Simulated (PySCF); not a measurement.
# How far to go with the cutoff of the density grid: BN (R3m, 2 atoms in the cell)

```
CELL_PARAMETERS angstrom
      0.00000     1.79846     1.79846
      1.79846     0.00000     1.79846
      1.79846     1.79846     0.00000
ATOMIC_POSITIONS crystal
  B  0.00803 0.00803 0.00803
  N  0.25000 0.25000 0.25000
```

Method: PBE, Gaussian basis gth-szv-molopt-sr, GTH pseudopotentials gth-pbe, FFT density fitting with multigrid run with PySCF 2.14.0.

Base settings: cell.basis = gth-szv-molopt-sr; cell.pseudo = gth-pbe; cell.ke_cutoff = 150 Ha; make_kpts mesh = 4 4 4; mf.xc = pbe; smearing.sigma = 0.000734986 Ha; smearing.method = fermi; cell.precision = 1e-07; solver class = KRKS; density fitting = multigrid_numint.

The second cell is the first with its lattice scaled by 0.98.

The mesh stays at the base's, so the ladder's end is converged at best in this setting alone.

Only quantities that move along the ladder and can be compared are tabulated.

The starting cell has typed, rounded lattice constants, without a prior relaxation at this level. Its lattice was rescaled by up to half a per cent. One atom was moved a little off its site on purpose. Values carry the incompleteness of an atom-centred basis. A gap is left out here, as mesh or smearing make it unsure.

```tsv
cell.ke_cutoff	free energy less the last step's (meV/atom)	energy of the compressed cell less the first (meV/atom)
52 Ha	-2.21	89.26
68 Ha	0.20	88.91
82 Ha	1.06	88.59
90 Ha	1.08	88.44
120 Ha	0.90	88.43
135 Ha	0.80	88.45
165 Ha	0.80	88.46
180 Ha	0.83	88.46
202 Ha	0.86	88.46
225 Ha	0.88	88.44
262 Ha	0.88	88.45
300 Ha	0.88	88.45
360 Ha	0.00	88.50
```

Coarsest cell.ke_cutoff that holds the energy of the compressed cell less the first within 0.5 meV/atom of the last step, with all finer ones: 68 Ha; the step before is off by 0.77 meV/atom.

Coarsest cell.ke_cutoff that holds the free energy within 2 meV/atom of the last step, with all finer ones: 68 Ha; the step before is off by 2.2 meV/atom.

From 120 to 300 Ha the total is nearly flat, 0.80 to 0.90 meV/atom above the last step's, and then drops by 0.88 meV/atom at 360 Ha. Distances from the last step carry this jump, so they don't show a smooth approach to a limit, and the total is not settled to better than about 1 meV/atom. The energy difference between the two cells hardly moves at that step: the jump is common to both cells and cancels.

Left out of this page: 3 runs of the series outside the window shown, repeating another row's setting, or not comparable.
